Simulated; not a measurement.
Consider the reaction energy. Reaction: 2 BaO (rock salt) + O2 (gas) → 2 BaO2 (I4/mmm). Negative: the products are lower in energy.

BaO2 (I4/mmm), 3 atoms in the cell, k-point mesh 10×10×10 on the run's own vectors.
```cif
data_BaO2
_chemical_formula_sum 'Ba1 O2'
_space_group_name_H-M_alt 'P 1'
_space_group_IT_number 1
_cell_length_a 3.83577
_cell_length_b 3.83577
_cell_length_c 4.39752
_cell_angle_alpha 115.857
_cell_angle_beta 115.857
_cell_angle_gamma 90.000
loop_
_space_group_symop_operation_xyz
  'x, y, z'
loop_
_atom_site_label
_atom_site_type_symbol
_atom_site_fract_x
_atom_site_fract_y
_atom_site_fract_z
_atom_site_occupancy
Ba1 Ba 0.00000 0.00000 0.00000 1
O1 O 0.60767 0.60767 0.21535 1
O2 O 0.39233 0.39233 0.78465 1
```

BaO (rock salt, Fm-3m), 2 atoms in the cell, k-point mesh 10×10×10 on the run's own vectors.
```
BaO
1.0
    0.00000     2.78651     2.78651
    2.78651     0.00000     2.78651
    2.78651     2.78651     0.00000
Ba O
1 1
Direct
  0.00000   0.00000   0.00000
  0.50000   0.50000   0.50000
```

An isolated O2 molecule (triplet) in a box of 11 × 11 × 13 Å.

Plane-wave PAW calculations with the program, its PAW set soft_1, cutoff 420 eV. The structures are at rest with PBE; other levels are single points on them. HSE06 runs on coarser k-point meshes, mended by the PBE difference between the two meshes. Neutral cells; Fermi-Dirac smearing of at most 0.05 eV in the solids, energies taken to zero width. The lattices are those relaxed with PBE, so at other levels the solids can be strained, which adds to the spread. A dispersion term (D3(BJ), or D4 for r2SCAN) was computed beside these levels and is taken off wherever the name lacks it. Space groups of crystals are read within 0.01 Å. Static lattices, no vibrational contributions. The runs are scalar-relativistic, without spin-orbit coupling.

### Question
Predict the value from PBE.

### Answer
-1.21 eV, for 2 BaO (rock salt) + O2 (gas) → 2 BaO2 (I4/mmm).

### Question
How does the value move with the functional?

### Answer
```tsv
Method	value (eV)	less PBE
PBE+D3(BJ)	-1.38	-0.17
HSE06+D3(BJ)	-1.38	-0.17
```

The levels shown span 0.17 eV, from PBE+D3(BJ) (-1.38) to PBE (-1.21).
